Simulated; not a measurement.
**AuSb₂ (Fm-3m, No. 225, 3 atoms in the cell; start COD 9009002): bulk modulus by level of theory**

The cell is of the fluorite type, whereas the known compound AuSb₂ (aurostibite) has the pyrite structure (Pa-3), so these values are not those of the real material. No measured value is used here.

| level (code) | value (GPa) | cell (Å³/atom) |
|---|---|---|
| LDA | 89.2 | 25.33 |
| PBEsol | ___ | 25.90 |
| r²SCAN | 78.5 | 26.64 |

Task: Some entries are withheld; supply them.

Result: 
- PBEsol, value (GPa): 83.7

Density-functional levels without +SOC have no spin–orbit coupling. LDA, PBEsol, r²SCAN: the bulk modulus is −V dP/dV from two relaxed cells at ±2 % in volume. LDA, PBEsol, r²SCAN: the relaxation could not lower the start's symmetry, so the cell can be a saddle point above a distorted one. Each level is taken at its own relaxed cell. Cutoffs differ between the levels. The program's density-functional and Hartree–Fock values are scalar-relativistic unless marked +SOC, with PAW data made under PBE.
